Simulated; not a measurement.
# Mg on the Al site + O vacancy in corundum

Computed with PBE, PAW (plane waves to 420 eV). A 2×2×1 supercell of 120 sites was used; the energies come from a 2×2×2 Γ-centred sampling of its zone. Sites at the start: the Al site; O 1.87 Å away. Finite-size correction: monopole term and site-potential alignment. Dielectric constants: PBE linear response of the host. Host gap at this level: 5.85 eV. Finite-size and sampling errors can reach tenths of an eV here. The semilocal functional narrows the gap, so deep levels can fall outside it. Spin–orbit coupling is left out. Each state is the lowest found from its start.

Formation energies E_f are given with the Fermi level at the valence-band maximum. Chemical conditions: Al-rich (Δμ(Al) = 0.00 eV, Δμ(O) = -4.96 eV, Δμ(Mg) = -0.40 eV, bounded by rock-salt MgO; only phases computed here count, gases as isolated molecules at 0 K); O-rich (Δμ(Al) = -7.45 eV, Δμ(O) = 0.00 eV, Δμ(Mg) = -5.37 eV, bounded by rock-salt MgO; only phases computed here count, gases as isolated molecules at 0 K). Reference phases: Al: fcc Al, Mg: hcp Mg, O: O2 molecule in a box.

```tsv
charge	moment (μB)	point group	largest move off a lattice site (Å)	image correction with alignment (eV)	E_f, Al-rich (eV)	E_f, O-rich (eV)
+1	not spin-polarised	C1	0.31	0.08	-0.55	1.93
0	1.0	C1	0.12	0.00	2.31	4.79
```

Point groups are those of the whole cell at tolerances of 0.03 and 0.1 Å ("near" where only the looser one holds); none is given for unsettled states.

Transition levels above the valence-band maximum: ε(+1/0) = 2.86 eV. Only charges +1 and 0 were run. The neutral state still has an empty defect level inside the gap, so charge -1 may be the stable one at higher Fermi levels, and the list of levels may be incomplete.

Flagged in the runs: a host whose relaxation on this sampling wasn't shown to rest.

All states together cost around 60 core-minutes (rough).
